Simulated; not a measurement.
Results of PBE (plane waves, PAW) for Y2C (R-3m, No. 166).

Numerical settings: plane-wave cutoff 500 eV, scalar-relativistic PAW data made under PBE.

Computed at the level's own relaxed cell.

**Question.** What does this level give for the volume per atom, equilibrium lattice constant a and lattice parameter c?

**Answer.** 
volume per atom: 23.07 Å³/atom
equilibrium lattice constant a: 3.608 Å
lattice parameter c: 18.413 Å

Note: the cell has widely spaced layers and the level no dispersion term, so their spacing and the moduli can rest on weak binding.

The computed numbers hold no vibrational or temperature effects.

The result took about 40 core-seconds (a rough figure).
